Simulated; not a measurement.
**How far PBE-D3(BJ) and r2SCAN+rVV10 part for SnO, 1 layer**

Consider SnO in the litharge type structure (space group P4/nmm, No. 129; a = 3.836 Å, c = 4.757 Å; layered, stacked along the Cartesian z axis).

(Cell as relaxed with PBE-D3(BJ).)

Levels (PAW, earlier PAW set): PBE-D3(BJ) (420 eV, no SOC); r2SCAN+rVV10 (500 eV, without spin-orbit coupling).

Each level relaxes its own structure.

| base | PBE-D3(BJ) | r2SCAN+rVV10 |
|---|---|---|
| volume per atom | 17.50 Å³ | 17.13 Å³ |
| lattice parameter a | 3.836 Å | 3.793 Å |
| band gap | zero | zero |

Perturbation: a free-standing slab of 1 layer (4 atoms, 4 a layer) is cut normal to the stacking axis, with 15 Å of vacuum and the in-plane cell relaxed.

```json
[
 {"quantity": "thickness between the outermost nuclei", "PBE-D3(BJ)": "2.36 Å", "r2SCAN+rVV10": "[?]"},
 {"quantity": "shortest interatomic distance", "PBE-D3(BJ)": "2.246 Å", "r2SCAN+rVV10": "[?]"},
 {"quantity": "band gap", "PBE-D3(BJ)": "3.05 eV", "r2SCAN+rVV10": "[?]"},
 {"quantity": "gap character", "PBE-D3(BJ)": "indirect, M–Γ (67 % along) → M–Γ (20 % along)", "r2SCAN+rVV10": "[?]"},
 {"quantity": "excess energy per area of both faces (slab less bulk energy over the cell's area: twice a surface energy) (uncertain by up to 0.05 J/m²)", "PBE-D3(BJ)": "0.54 J/m²", "r2SCAN+rVV10": "[?]"}
]
```

Question: Given the PBE-D3(BJ) results, estimate those of r2SCAN+rVV10.

Answer: 
- thickness between the outermost nuclei, r2SCAN+rVV10: 2.35 Å
- shortest interatomic distance, r2SCAN+rVV10: 2.215 Å
- band gap, r2SCAN+rVV10: 3.42 eV
- gap character, r2SCAN+rVV10: indirect, k = (0.222, 0.222, 0) on the line M–Γ → M–Γ (27 % along)
- excess energy per area of both faces (slab less bulk energy over the cell's area: twice a surface energy) (uncertain by up to 0.05 J/m²), r2SCAN+rVV10: 0.50 J/m²

PBE-D3(BJ)'s thickness between the outermost nuclei lies 0.01 Å above r2SCAN+rVV10's; PBE-D3(BJ)'s shortest interatomic distance lies 0.0316 Å above r2SCAN+rVV10's (1.4 %); PBE-D3(BJ)'s band gap lies 0.37 eV below r2SCAN+rVV10's; both gaps are indirect, with both band edges on the line M–Γ, and the edges' exact places along it depend on the k-points sampled (12 × 12 × 1 mesh for PBE-D3(BJ), 9 × 9 × 1 for r2SCAN+rVV10). Neither level is exact; r2SCAN+rVV10 is the comparison here, not a measurement.

Slab and bulk share the same in-plane k-mesh at each level. The two levels' excess energies differ by less than their stated uncertainty, so their order isn't settled. Whether these cells are dynamically stable was not tested. All final runs are without spin polarisation. A zero or small gap of SnO can be the functional's error rather than a property of the material.
